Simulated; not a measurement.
## (Al,Ga)2O3 alloys, corundum start, 60-atom cells

Cells and atoms relaxed. Order is of the mixed sites (0 random, negative unlike neighbours favoured); cells of high symmetry are ordered arrangements. Sheared cells and those that changed their type are left out. Enthalpies are against end members in the corundum type. The corundum type need not be the stable form of Ga2O3, so that mixing against the stable forms can cost more.

These are PBE (plane waves to 420 eV, PAW) values and carry that method's errors. Scalar-relativistic, without spin–orbit coupling; PBE gaps are too small against experiment.

```tsv
site fractions	space group	order in the first shell	volume (Å³/atom)	mixing enthalpy (meV a site of the first mixed sublattice)	PBE gap (eV)
(1) Al 0.208, Ga 0.792	P1	-0.01	9.79	20	2.90
(2) Al 0.250, Ga 0.750	P1	0.00	9.73	20	3.03
(3) Al 0.375, Ga 0.625	P1	+0.02	9.57	29	3.34
(4) Al 0.500, Ga 0.500	P1	0.00	9.40	30	3.68
(5) Al 0.500, Ga 0.500	P1	+0.58	9.41	35	3.58
(6) Al 0.500, Ga 0.500	P1	-0.67	9.38	20	3.67
(7) Al 0.500, Ga 0.500	P1	0.00	9.40	26	3.74
(8) Al 0.625, Ga 0.375	P1	+0.02	9.24	27	4.10
(9) Al 0.625, Ga 0.375	P1	+0.64	9.25	29	3.98
(10) Al 0.625, Ga 0.375	P1	-0.60	9.24	31	4.04
(11) Al 0.708, Ga 0.292	P1	+0.09	9.13	26	[?]
(12) Al 0.750, Ga 0.250	P1	0.00	9.08	26	4.49
(13) Al 0.875, Ga 0.125	P1	+0.05	8.92	14	5.03
```

**Question.** Fill in the missing entries.

**Answer.** 
- (11) Al 0.708, Ga 0.292, PBE gap (eV): 4.34
